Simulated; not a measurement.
Start of a relaxation of NbN(111), Nb-ended-slab (7 atoms):

```yaml
crystal:
  lattice:
    - [3.11800, 0.00000, 0.00000]
    - [-1.55900, 2.70027, 0.00000]
    - [0.00000, 0.00000, 25.63800]
  atoms:
    - { symbol: Nb, position: [0.33333, 0.66667, 0.35103] }
    - { symbol: N, position: [0.66667, 0.33333, 0.40069] }
    - { symbol: Nb, position: [0.00000, 0.00000, 0.45034] }
    - { symbol: N, position: [0.33333, 0.66667, 0.50000] }
    - { symbol: Nb, position: [0.66667, 0.33333, 0.54966] }
    - { symbol: N, position: [0.00000, 0.00000, 0.59931] }
    - { symbol: Nb, position: [0.33333, 0.66667, 0.64897] }
```

The numbers are results of PBE+D3(BJ) (plane waves to 420 eV, PAW), not measurements. No spin–orbit coupling; the runs are not spin-polarised. Its k-point mesh 18×18×1, Fermi–Dirac width 0.05 eV.

Held fixed: cell quantities c, alpha, beta; free forces relaxed under 0.01 eV/Å.

What does it relax into, and how much energy is released?

The energy falls by 0.246 eV, and the end has space group P-3m1, which the start had and the run cannot lower.

```yaml
crystal:
  lattice:
    - [3.03509, 0.00000, 0.00000]
    - [-1.51754, 2.62846, 0.00000]
    - [0.00000, 0.00000, 25.63800]
  atoms:
    - { symbol: Nb, position: [0.33333, 0.66667, 0.34920] }
    - { symbol: N, position: [0.66667, 0.33333, 0.39723] }
    - { symbol: Nb, position: [0.00000, 0.00000, 0.44998] }
    - { symbol: N, position: [0.33333, 0.66667, 0.50000] }
    - { symbol: Nb, position: [0.66667, 0.33333, 0.55002] }
    - { symbol: N, position: [0.00000, 0.00000, 0.60277] }
    - { symbol: Nb, position: [0.33333, 0.66667, 0.65080] }
```
